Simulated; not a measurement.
A 73-atom cell of C on the O site + 1 H in alpha quartz, charge −1, off equilibrium (a step of a relaxation). All values below come from PBE, PAW (plane waves to 420 eV). 2×2×2 Γ-centred k-points, no spin polarisation. The relaxation began from the geometry relaxed at the charge before, with small random moves. Other starts of this defect can end lower.

```
73
Lattice="10.042 0.000 0.000 -5.021 8.697 0.000 0.000 0.000 11.019" Properties=species:S:1:pos:R:3 pbc="T T T"
Si    -1.236     2.133     1.909
Si     2.423     0.060     3.719
Si     1.276     2.242     0.026
C     -1.335     3.342     2.998
O      0.249     1.818     1.159
O      1.467     1.186     4.378
O      0.823     3.746     4.915
O      3.337     0.708     2.532
O      2.758     2.520     0.662
Si    -1.181     2.044     7.344
Si     2.426    -0.003     9.208
Si     1.327     2.369     5.515
O     -1.087     3.192     8.497
O      0.278     1.814     6.665
O      1.432     1.073     9.899
O      0.838     3.630    10.292
O      3.367     0.710     8.081
O      2.792     2.571     6.220
Si    -3.648     6.439     1.874
Si    -0.188     4.334     3.647
Si    -1.154     6.593     0.014
O     -3.493     7.574     3.033
O     -2.244     6.161     1.129
O     -0.895     5.676     4.393
O     -1.621     8.156     4.881
O      0.995     5.002     2.610
O      0.296     6.816     0.700
Si    -3.663     6.436     7.324
Si    -0.122     4.312     9.181
Si    -1.105     6.739     5.522
O     -3.539     7.579     8.480
O     -2.239     6.212     6.602
O     -1.053     5.456     9.864
O     -1.642     7.993    10.329
O      0.793     4.973     7.995
O      0.277     7.033     6.336
Si     3.832     2.070     1.792
Si     7.463    -0.009     3.597
Si     6.360     2.170    -0.064
O      3.959     3.248     2.913
O      5.258     1.769     1.084
O      6.490     1.084     4.353
O      5.850     3.613     4.769
O      8.384     0.571     2.460
O      7.791     2.355     0.546
Si     3.854     2.076     7.339
Si     7.456    -0.058     9.189
Si     6.376     2.235     5.471
O      3.983     3.267     8.449
O      5.282     1.781     6.614
O      6.392     0.998     9.814
O      5.889     3.580    10.249
O      8.357     0.639     8.019
O      7.786     2.518     6.230
Si     1.370     6.347     1.868
Si     4.912     4.332     3.654
Si     3.897     6.655     0.025
O      1.459     7.573     2.935
O      2.831     6.148     1.133
O      3.970     5.438     4.374
O      3.358     7.967     4.767
O      5.844     5.069     2.549
O      5.327     6.939     0.742
Si     1.340     6.370     7.365
Si     4.969     4.351     9.169
Si     3.827     6.606     5.493
O      1.559     7.420     8.582
O      2.751     6.093     6.608
O      4.065     5.499     9.888
O      3.419     8.044    10.340
O      5.918     5.033     8.025
O      5.262     6.889     6.224
H     -2.378     3.681     3.196
```

**Question.** Which atoms (counted from 1) feel the largest forces, and how much energy is released by the end of this relaxation?

**Answer.** 
```csv
atom,Fx,Fy,Fz,size (eV/Å)
Si1,0.17,-3.60,-3.68,5.15
Si20,2.86,2.65,2.02,4.39
C4,-2.65,1.17,1.38,3.21
O45,1.60,-0.05,1.28,2.05
O44,0.86,1.33,-1.17,1.97
O24,0.35,-1.38,-1.33,1.95
```
Relaxation lowers the energy by 0.65 eV.
